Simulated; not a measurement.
A structure of TiAl (0 0 1) on hexagonal La2O3 (0 0 1) (film strained to the substrate, started from cuts of the bulks and a machine-learned relaxation) off equilibrium:

```yaml
crystal:
  lattice:
    - [3.94066, 0.00000, 0.03251]
    - [1.97033, 10.23813, 0.04579]
    - [0.72103, 2.63405, 24.70680]
  atoms:
    - { symbol: La, position: [0.42697, 0.06352, 0.24695] }
    - { symbol: La, position: [0.77784, 0.38867, 0.23703] }
    - { symbol: La, position: [0.10610, 0.73659, 0.24225] }
    - { symbol: La, position: [0.89446, 0.21763, 0.12021] }
    - { symbol: La, position: [0.18600, 0.56715, 0.12059] }
    - { symbol: La, position: [0.58046, 0.89508, 0.11810] }
    - { symbol: O, position: [0.00801, 0.97814, 0.17341] }
    - { symbol: O, position: [0.34923, 0.24735, 0.17950] }
    - { symbol: O, position: [0.67987, 0.69615, 0.16837] }
    - { symbol: O, position: [0.45477, 0.12277, 0.07903] }
    - { symbol: O, position: [0.75794, 0.43923, 0.12833] }
    - { symbol: O, position: [0.14051, 0.80778, 0.07620] }
    - { symbol: O, position: [0.94165, 0.18018, 0.01487] }
    - { symbol: O, position: [0.96980, 0.58962, 0.02907] }
    - { symbol: O, position: [0.60572, 0.92156, 0.00916] }
    - { symbol: La, position: [0.42349, 0.99138, 0.49420] }
    - { symbol: La, position: [0.75394, 0.33001, 0.49779] }
    - { symbol: La, position: [0.03229, 0.66256, 0.49944] }
    - { symbol: La, position: [0.85374, 0.14805, 0.37191] }
    - { symbol: La, position: [0.20658, 0.47293, 0.37750] }
    - { symbol: La, position: [0.53835, 0.80359, 0.37190] }
    - { symbol: O, position: [0.94654, 0.88443, 0.42824] }
    - { symbol: O, position: [0.31348, 0.24968, 0.42516] }
    - { symbol: O, position: [0.66237, 0.56306, 0.42843] }
    - { symbol: O, position: [0.41420, 0.03645, 0.34789] }
    - { symbol: O, position: [0.76306, 0.38536, 0.33455] }
    - { symbol: O, position: [0.10229, 0.69260, 0.33820] }
    - { symbol: O, position: [0.86971, 0.16523, 0.27245] }
    - { symbol: O, position: [0.22289, 0.51118, 0.22847] }
    - { symbol: O, position: [0.55312, 0.83527, 0.26958] }
    - { symbol: O, position: [0.49189, 0.94657, 0.59352] }
    - { symbol: O, position: [0.77746, 0.32115, 0.59599] }
    - { symbol: O, position: [0.91526, 0.62401, 0.60770] }
    - { symbol: O, position: [0.86639, 0.10249, 0.50544] }
    - { symbol: O, position: [0.19883, 0.43801, 0.51310] }
    - { symbol: O, position: [0.47817, 0.76600, 0.51395] }
    - { symbol: Ti, position: [0.56694, 0.22008, 0.64948] }
    - { symbol: Ti, position: [0.95473, 0.43310, 0.64019] }
    - { symbol: Ti, position: [0.37390, 0.61909, 0.64380] }
    - { symbol: Ti, position: [0.76258, 0.80626, 0.64086] }
    - { symbol: Ti, position: [0.17711, 0.00500, 0.64792] }
    - { symbol: Al, position: [0.65423, 0.98741, 0.72863] }
    - { symbol: Al, position: [0.04880, 0.19895, 0.72849] }
    - { symbol: Al, position: [0.45339, 0.40053, 0.72817] }
    - { symbol: Al, position: [0.85720, 0.59260, 0.73281] }
    - { symbol: Al, position: [0.25857, 0.78746, 0.72798] }
    - { symbol: Ti, position: [0.54399, 0.16955, 0.80836] }
    - { symbol: Ti, position: [0.94504, 0.36596, 0.81367] }
    - { symbol: Ti, position: [0.34282, 0.57248, 0.81328] }
    - { symbol: Ti, position: [0.73961, 0.77636, 0.81268] }
    - { symbol: Ti, position: [0.14215, 0.97315, 0.80832] }
    - { symbol: Al, position: [0.63189, 0.95370, 0.89337] }
    - { symbol: Al, position: [0.03946, 0.13780, 0.89452] }
    - { symbol: Al, position: [0.42940, 0.34208, 0.89177] }
    - { symbol: Al, position: [0.82494, 0.55654, 0.89076] }
    - { symbol: Al, position: [0.22498, 0.75820, 0.89549] }
    - { symbol: Ti, position: [0.49091, 0.12348, 0.00123] }
    - { symbol: Ti, position: [0.90443, 0.33433, 0.96599] }
    - { symbol: Ti, position: [0.29936, 0.53134, 0.97416] }
    - { symbol: Ti, position: [0.72306, 0.72699, 0.97744] }
    - { symbol: Ti, position: [0.12491, 0.89033, 0.99980] }
```

Method: PBE (plane waves to 420 eV, PAW). Spin–orbit coupling is left out; the runs are not spin-polarised. Its k-point mesh 7×3×1, Fermi–Dirac width 0.05 eV.

**Question.** What forces act on the atoms (eV/Å, in the order given), and what is the pressure?

**Answer.** 
```
atom      Fx      Fy      Fz
----  ------  ------  ------
La1   -0.017   0.008   0.032
La2    0.011  -0.187  -0.011
La3    0.031   0.112  -0.076
La4   -0.011  -0.402   0.209
La5    0.243   0.202   0.805
La6   -0.043   0.068   0.589
O7     0.032  -0.012  -0.064
O8     0.026   0.029  -0.037
O9     0.020  -0.013  -0.151
O10   -0.003  -0.349  -0.640
O11   -0.105   0.171  -0.116
O12    0.034   0.307  -1.051
O13    0.097   0.512  -0.141
O14    0.027  -0.126  -0.532
O15   -0.090  -0.563  -0.056
La16  -0.032  -0.025  -0.612
La17   0.052   0.007  -0.643
La18   0.038  -0.053  -0.932
La19   0.047   0.021  -0.133
La20   0.014  -0.069  -0.047
La21  -0.040  -0.111  -0.179
O22    0.034  -0.046   0.189
O23   -0.042   0.023   0.014
O24    0.012   0.094   0.082
O25   -0.004   0.044  -0.056
O26   -0.026   0.036   0.009
O27    0.002   0.002  -0.023
O28   -0.010   0.037   0.156
O29   -0.018   0.043   0.114
O30   -0.035   0.009   0.156
O31    0.048   0.056   0.304
O32   -0.133  -0.163   0.246
O33   -0.052   0.318  -0.032
O34    0.089   0.016   0.257
O35   -0.016   0.137   0.344
O36   -0.160  -0.184   0.585
Ti37   0.379   0.434   0.257
Ti38  -0.705  -0.889   0.237
Ti39   0.896  -0.027   0.456
Ti40  -0.611   0.556   0.294
Ti41   0.223  -0.233   0.216
Al42  -0.041   0.082  -0.271
Al43  -0.066  -0.082  -0.205
Al44   0.025  -0.039  -0.228
Al45  -0.084  -0.007  -0.253
Al46   0.049   0.040  -0.208
Ti47  -0.025  -0.051  -0.223
Ti48  -0.010   0.135   0.325
Ti49  -0.047   0.100   0.054
Ti50   0.011  -0.144   0.172
Ti51  -0.020  -0.087  -0.274
Al52  -0.014  -0.123  -0.170
Al53  -0.006   0.067   0.129
Al54   0.008   0.044   0.208
Al55   0.090  -0.099   0.434
Al56  -0.033   0.157   0.180
Ti57  -0.074   0.512   0.647
Ti58   0.353  -0.459  -0.061
Ti59  -0.389   0.373  -0.578
Ti60   0.255  -0.653  -0.005
Ti61  -0.182   0.445   0.305
```

Pressure: -0.23 GPa.
